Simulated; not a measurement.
A set of related cells and their work function (top / bottom face where they differ).

Cell A: a slab of Ru (hcp, P6₃/mmc) cut along (0001), 16 atoms, hexagonal cell of 5.44 Å (25.7 Å²), symmetry P-3m1, 6.3 Å thick under 16 Å of vacuum, in-plane vectors held at the crystal's; planes from bottom to top: Ru4 × 4; all atoms within 0.5 Å of the crystal's sites, so no reconstruction; spin state with PBE: run without spin, k-point mesh 10×10×1.
```yaml
crystal:
  lattice:
    - [5.44387, 0.00000, 0.00000]
    - [2.72194, 4.71453, 0.00000]
    - [0.00000, 0.00000, 22.45366]
  atoms:
    - { symbol: Ru, position: [0.83333, 0.33333, 0.35969] }
    - { symbol: Ru, position: [0.33333, 0.33333, 0.35969] }
    - { symbol: Ru, position: [0.83333, 0.83333, 0.35969] }
    - { symbol: Ru, position: [0.33333, 0.83333, 0.35969] }
    - { symbol: Ru, position: [0.00000, 0.00000, 0.45185] }
    - { symbol: Ru, position: [0.50000, 0.00000, 0.45185] }
    - { symbol: Ru, position: [0.00000, 0.50000, 0.45185] }
    - { symbol: Ru, position: [0.50000, 0.50000, 0.45185] }
    - { symbol: Ru, position: [0.83333, 0.33333, 0.54815] }
    - { symbol: Ru, position: [0.33333, 0.33333, 0.54815] }
    - { symbol: Ru, position: [0.83333, 0.83333, 0.54815] }
    - { symbol: Ru, position: [0.33333, 0.83333, 0.54815] }
    - { symbol: Ru, position: [0.00000, 0.00000, 0.64031] }
    - { symbol: Ru, position: [0.50000, 0.00000, 0.64031] }
    - { symbol: Ru, position: [0.00000, 0.50000, 0.64031] }
    - { symbol: Ru, position: [0.50000, 0.50000, 0.64031] }
```

Cell B: a slab of Ru (hcp, P6₃/mmc) cut along (0001), 19 atoms, hexagonal cell of 5.44 Å (25.7 Å²), symmetry P3m1, 9.5 Å thick under 16 Å of vacuum, in-plane vectors held at the crystal's; planes from bottom to top: Ru4 × 4 | H | C | O; added, foreign or displaced atoms, above the top plane: CO bound through C to 1 Ru at 1.89 Å; H bound to 3 Ru at 1.89 Å; spin state with PBE: run without spin, k-point mesh 10×10×1.
```xyz
19
Lattice="5.4439 0.0000 0.0000 2.7219 4.7145 0.0000 0.0000 0.0000 25.5297" Properties=species:S:1:pos:R:3 pbc="T T T"
Ru     5.4439     1.5714     8.0728
Ru     2.7219     1.5715     8.0860
Ru     6.8050     3.9288     8.0728
Ru     4.0828     3.9288     8.0728
Ru     0.0000     0.0000    10.1694
Ru     2.7219    -0.0047    10.1376
Ru     1.3569     2.3596    10.1376
Ru     4.0870     2.3596    10.1376
Ru     5.4439     1.5806    12.3053
Ru     2.7219     1.5715    12.2599
Ru     6.7970     3.9242    12.3053
Ru     4.0907     3.9242    12.3053
Ru     0.0000     0.0000    14.4938
Ru     2.7219     0.0150    14.3776
Ru     1.3739     2.3498    14.3776
Ru     4.0699     2.3498    14.3776
C      0.0000     0.0000    16.3872
O      0.0000     0.0000    17.5449
H      5.4439     3.1430    15.4109
```

Computed with an electronic-structure code (plane waves, PAW), the program's default PAW set, cutoff 420 eV, 500 eV for r2SCAN. The structures are at rest with PBE, within the held lattices; other levels are single points on them. Neutral cells; Fermi-Dirac smearing of at most 0.10 eV in the solids, energies taken to zero width. The lattices are those relaxed with PBE, so at other levels the solids can be strained, which adds to the spread. Cells are local rest points, mostly with their start's symmetry. The d electrons get no Hubbard U. Values are for these cell sizes. The runs are scalar-relativistic, without spin-orbit coupling. A dispersion term ran beside these levels; it doesn't touch the electrons. Vacuum level less Fermi level; the slabs are metallic.

Q: What does PBE give for the work function (top / bottom face where they differ) of each cell (eV)?

A: 
| system | PBE |
|---|---|
| A | 5.00 |
| B | 5.76 / 4.99 |

With PBE the top face's value of B exceeds that of A by 0.76 eV.

Q: And at the other levels?

A: 
```csv
system,r2SCAN
A,5.00
B,5.86 / 4.99
```

With r2SCAN the top face's value of B exceeds that of A by 0.86 eV.

The program is a code for electronic structure.
